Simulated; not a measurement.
InP: thickness series

The reference is InP in the wurtzite structure (space group P6_3mc, No. 186; a = 4.207 Å, c = 6.903 Å; a model cell, its experimental status unchecked). Axes: x lies along a and z along c of the hexagonal cell.

Free-standing slabs (4 atom(s) a layer) normal to the y axis with 15 Å of vacuum; in-plane cell held at bulk.

Levels (PAW, earlier PAW set): PBE (420 eV, no SOC); r2SCAN (500 eV, no spin-orbit coupling).

The base cell above is that of PBE; each level relaxes its own structures.

| case | band gap, PBE | band gap, r2SCAN |
|---|---|---|
| 1 layer | 1.69 eV | … |
| 2 layers | 1.17 eV | 1.53 eV |
| 3 layers | 0.97 eV | … |
| 4 layers | 0.85 eV | 1.28 eV |

### Question
Complete the table.

### Answer

- 1 layer, band gap, r2SCAN: 2.09 eV
- 3 layers, band gap, r2SCAN: 1.37 eV

PBE lies below r2SCAN in every row, by 0.36 eV to 0.43 eV. They put the cases in the same order.

Whether these cells are dynamically stable was not tested. This is not the structure that InP has at room temperature and ambient pressure.
